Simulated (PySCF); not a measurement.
PySCF 2.14.0, CCSD(T) (frozen core)/cc-pvdz: Si(H)2(Me)2 (C[SiH2]C), 11 atoms. The geometry is a generated start, not checked to be a minimum at this level.

```yaml
basis: cc-pvdz
two_electron_scheme: exact four-centre integrals
frozen_core: true
mol.max_memory: 7000 MB
mf.init_guess: minao (default)
mf.DIIS: CDIIS (default)
mf.diis_space: 8 (default)
mf.conv_tol: 1e-09 (default)
basis functions (reference run): 86
```

```xyz
11

Si     0.0520    -0.5815    -0.4936
C      1.4669     0.6009    -0.0433
C     -1.5121    -0.0993     0.4698
H      0.4346    -1.9590    -0.1522
H     -0.2157    -0.4998    -1.9371
H      1.2186     1.6306    -0.2860
H      2.3742     0.3480    -0.5839
H      1.6971     0.5617     1.0181
H     -2.3407    -0.7553     0.2205
H     -1.8206     0.9179     0.2448
H     -1.3543    -0.1642     1.5430
```

Yardstick: the run with all virtual orbitals, which is not proven converged either. Each setting ran once; only counts and results are compared.

Settings tried, all else as in the reference:
- FNO threshold = 0.003
- FNO threshold = 0.0001
- FNO threshold = 0.0003
- FNO threshold = 3e-05
- FNO threshold = 0.001

Sort the settings: which keep to the reference within 0.10 meV/atom in energy, and which don't?

Within it: FNO threshold = 3e-05; FNO threshold = 0.0001. Outside: FNO threshold = 0.0003; FNO threshold = 0.001; FNO threshold = 0.003.

| setting | frozen orbitals (core included) | energy against the reference |
|---|---|---|
| the reference | — | — |
| FNO threshold = 3e-05 | 7 | under 0.001 meV/atom |
| FNO threshold = 0.0001 | 11 | −0.018 meV/atom |
| FNO threshold = 0.0003 | 17 | +0.65 meV/atom |
| FNO threshold = 0.001 | 36 | +12 meV/atom |
| FNO threshold = 0.003 | 51 | +43 meV/atom |

Total energies are compared; such shifts often cancel in part in energy differences. The FNO energies hold the MP2 energy of the dropped orbitals. Also tried and not ranked: FNO threshold = 1e-05 (same energy as a listed run); FNO threshold = 1e-06 (same energy as a listed run). The tolerance is a choice made for this comparison.
